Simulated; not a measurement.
The reference is Cs2SnI6 (space group Fm-3m, No. 225; a = 11.550 Å).

Computed with PBEsol/PAW, no SOC.

Base values:

Band gap: zero
Shortest interatomic distance: 2.870 Å

It is then changed as follows: hydrostatic tension (pressure −1 GPa).

Question: What happens to the band gap?

Answer: The band gap becomes 0.55 eV (base: zero).

Question: What does the calculation give for the shortest interatomic distance after the change?

Answer: The shortest interatomic distance goes up by 0.014 Å to 2.884 Å.

Spin-orbit coupling, missing from the scalar runs, can matter with I. Load acts through the strain it causes; cell and atoms are relaxed under it. Whether these cells are dynamically stable was not tested. All final runs are without spin polarisation. A zero or small gap of Cs2SnI6 can be the functional's error rather than a property of the material.
